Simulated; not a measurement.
A structure of (CdS)9/(HgS)11 zinc blende (110) superlattice on CdS (CdS and HgS held in this type, which need not be the stable form) off equilibrium:

```
CELL_PARAMETERS angstrom
      4.19022     0.00000     0.00000
      0.00000     5.92528     0.00000
      0.00000     0.00000    42.36387
ATOMIC_POSITIONS crystal
  Cd 0.00000 0.00000 0.00000
  S  0.50000 0.25000 0.00000
  Cd 0.50000 0.50000 0.04946
  S  0.00000 0.75000 0.04946
  Cd 0.00000 0.00000 0.09891
  S  0.50000 0.25000 0.09891
  Cd 0.50000 0.50000 0.14837
  S  0.00000 0.75000 0.14837
  Cd 0.00000 0.00000 0.19782
  S  0.50000 0.25000 0.19782
  Cd 0.50000 0.50000 0.24728
  S  0.00000 0.75000 0.24728
  Cd 0.00000 0.00000 0.29673
  S  0.50000 0.25000 0.29673
  Cd 0.50000 0.50000 0.34619
  S  0.00000 0.75000 0.34619
  Cd 0.00000 0.00000 0.39564
  S  0.50000 0.25000 0.39564
  Hg 0.50000 0.50000 0.44559
  S  0.00000 0.75000 0.44559
  Hg 0.00000 0.00000 0.49604
  S  0.50000 0.25000 0.49604
  Hg 0.50000 0.50000 0.54648
  S  0.00000 0.75000 0.54648
  Hg 0.00000 0.00000 0.59693
  S  0.50000 0.25000 0.59693
  Hg 0.50000 0.50000 0.64737
  S  0.00000 0.75000 0.64737
  Hg 0.00000 0.00000 0.69782
  S  0.50000 0.25000 0.69782
  Hg 0.50000 0.50000 0.74827
  S  0.00000 0.75000 0.74827
  Hg 0.00000 0.00000 0.79871
  S  0.50000 0.25000 0.79871
  Hg 0.50000 0.50000 0.84916
  S  0.00000 0.75000 0.84916
  Hg 0.00000 0.00000 0.89960
  S  0.50000 0.25000 0.89960
  Hg 0.50000 0.50000 0.95005
  S  0.00000 0.75000 0.95005
```

The numbers are results of PBE (plane waves to 420 eV, PAW), not measurements. Spin–orbit coupling is left out. Its k-point mesh 7×5×1, Fermi–Dirac width 0.01 eV.

Task: What forces act on the atoms (eV/Å, in the order given), and what is the pressure?

Result: 
| atom | Fx | Fy | Fz |
|---|---|---|---|
| Cd1 | 0.000 | -0.011 | -0.042 |
| S2 | 0.000 | -0.087 | 0.042 |
| Cd3 | 0.000 | 0.007 | 0.000 |
| S4 | 0.000 | -0.007 | -0.009 |
| Cd5 | 0.000 | 0.001 | 0.003 |
| S6 | 0.000 | -0.003 | -0.002 |
| Cd7 | 0.000 | 0.001 | 0.002 |
| S8 | 0.000 | 0.000 | -0.001 |
| Cd9 | 0.000 | 0.000 | 0.000 |
| S10 | 0.000 | 0.000 | 0.000 |
| Cd11 | 0.000 | 0.001 | -0.002 |
| S12 | 0.000 | 0.000 | 0.001 |
| Cd13 | 0.000 | 0.001 | -0.003 |
| S14 | 0.000 | -0.003 | 0.002 |
| Cd15 | 0.000 | 0.007 | 0.000 |
| S16 | 0.000 | -0.007 | 0.009 |
| Cd17 | 0.000 | -0.011 | 0.042 |
| S18 | 0.000 | -0.087 | -0.042 |
| Hg19 | 0.000 | -0.055 | 0.028 |
| S20 | 0.000 | 0.142 | -0.009 |
| Hg21 | 0.000 | -0.073 | -0.015 |
| S22 | 0.000 | 0.085 | 0.020 |
| Hg23 | 0.000 | -0.073 | -0.016 |
| S24 | 0.000 | 0.077 | 0.011 |
| Hg25 | 0.000 | -0.075 | -0.011 |
| S26 | 0.000 | 0.074 | 0.011 |
| Hg27 | 0.000 | -0.076 | -0.006 |
| S28 | 0.000 | 0.074 | 0.005 |
| Hg29 | 0.000 | -0.076 | 0.000 |
| S30 | 0.000 | 0.074 | 0.000 |
| Hg31 | 0.000 | -0.076 | 0.006 |
| S32 | 0.000 | 0.074 | -0.005 |
| Hg33 | 0.000 | -0.075 | 0.011 |
| S34 | 0.000 | 0.074 | -0.011 |
| Hg35 | 0.000 | -0.073 | 0.016 |
| S36 | 0.000 | 0.077 | -0.011 |
| Hg37 | 0.000 | -0.073 | 0.015 |
| S38 | 0.000 | 0.085 | -0.020 |
| Hg39 | 0.000 | -0.055 | -0.028 |
| S40 | 0.000 | 0.142 | 0.009 |

Pressure: 0.42 GPa.
